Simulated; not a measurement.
What isotropic strain −1.50 % does to PbS

Start from PbS in the rock salt structure (space group Fm-3m, No. 225; a = 5.975 Å).

Modification: the cell is scaled by 0.9850 in all directions, atoms relaxed at fixed cell.

The values are results of r2SCAN (plane waves to 500 eV, PAW, without spin-orbit coupling), not measurements. Γ-centred 10×10×10 mesh, Fermi–Dirac width 0.05 eV.

- Volume per atom = 25.48 Å³ (base 26.66 Å³)
- Space group = Fm-3m (No. 225) (base Fm-3m (No. 225))
- Shortest interatomic distance = 2.943 Å (base 2.987 Å)
- Energy relative to the base (free energy F) = +10 meV/atom
- Pressure = 28.8 kbar (base -0.1 kbar)
- Band gap = 0.51 eV (base 0.69 eV)
- Gap character = direct at L (base direct at L)
- Mean gap deformation potential ΔEg/Δln V = +3.9 eV
- Width of the top valence band = 3.83 eV (base 3.46 eV)
- Electron mass = 0.15 mₑ along k, 0.16 mₑ across (at L) (base 0.19 mₑ along k, 0.17 mₑ across (at L))
- Hole mass = 0.17 mₑ along k, 0.11 mₑ across (at L)
- Valley order (the lowest conduction-band minima on the path, energy above the VBM, named in the base's zone) = L along ⟨111⟩ 0.51 eV; a point along ⟨110⟩, about 0.7 Å⁻¹ from Γ 1.45 eV (base L along ⟨111⟩ 0.69 eV; a point along ⟨110⟩, about 0.6 Å⁻¹ from Γ 1.58 eV)

Final structure:

```
CELL_PARAMETERS angstrom
      0.00000     2.94255     2.94255
      2.94255     0.00000     2.94255
      2.94255     2.94255     0.00000
ATOMIC_POSITIONS crystal
  Pb 0.00000 0.00000 0.00000
  S  0.50000 0.50000 0.50000
```

With Pb present, leaving out spin-orbit coupling can change the band edges. Masses are band curvatures over ±0.01 Å⁻¹ around the edge. Along k means along the line from Γ to the band edge. No phonon test of stability was made.

The program is a first-principles code.
